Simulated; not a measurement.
System: B20 (FeSi-type) SiOs. Method: PBEsol (plane waves, PAW).

Run with plane-wave cutoff 500 eV, 8×8×8 k mesh, gaussian smearing 0.02 eV, no spin polarisation, scalar-relativistic PAW data made under PBE.

Computed at the level's own relaxed cell.

Q: Predict the volume per atom, equilibrium lattice constant a and band gap.

A: 
- volume per atom: 13.33 Å³/atom
- equilibrium lattice constant a: 4.743 Å
- band gap: 0.50 eV (on the SCF k mesh)

Spin–orbit coupling is not included.

Computed values are for the static lattice.
